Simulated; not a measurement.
**PtS2, response to strain**

Base system: PtS2 in the CdI2 type structure (space group P-3m1, No. 164; a = 3.5836 Å, c = 4.6568 Å; layered, stacked along the Cartesian z axis).

Strains are applied to the cell and any free atomic positions relax.

Computed with plane-wave PAW DFT at the PBE-D3(BJ) level (unnamed code 420 eV), scalar-relativistic without spin-orbit coupling.

Notes on the quantities. energy relative to the base: free energy F; pressure: mean of the normal stresses, compression positive.

| change | energy relative to the base | pressure | volume per atom | largest internal atomic displacement |
|---|---|---|---|---|
| base | 0 meV/atom | 0.0 GPa | 17.26 Å³ | – |
| isotropic strain −3.00 % | +41 meV/atom | 9.4 GPa | 15.76 Å³ | 0.079 Å |
| isotropic strain −2.00 % | +17 meV/atom | 5.8 GPa | 16.25 Å³ | 0.053 Å |
| isotropic strain −1.50 % | +9.7 meV/atom | 4.2 GPa | 16.50 Å³ | 0.040 Å |
| isotropic strain −1.00 % | +4.2 meV/atom | 2.7 GPa | 16.75 Å³ | 0.027 Å |
| isotropic strain +0.50 % | +1.0 meV/atom | -1.2 GPa | 17.52 Å³ | 0.013 Å |
| isotropic strain +1.50 % | +8.7 meV/atom | -3.4 GPa | 18.05 Å³ | 0.041 Å |
| isotropic strain +2.00 % | +15 meV/atom | -4.4 GPa | 18.32 Å³ | 0.055 Å |
| isotropic strain +2.50 % | +23 meV/atom | -5.3 GPa | 18.59 Å³ | 0.069 Å |
| isotropic strain +3.00 % | +33 meV/atom | -6.1 GPa | 18.86 Å³ | 0.083 Å |

Stability against distortions was not tested. All final runs are without spin polarisation.
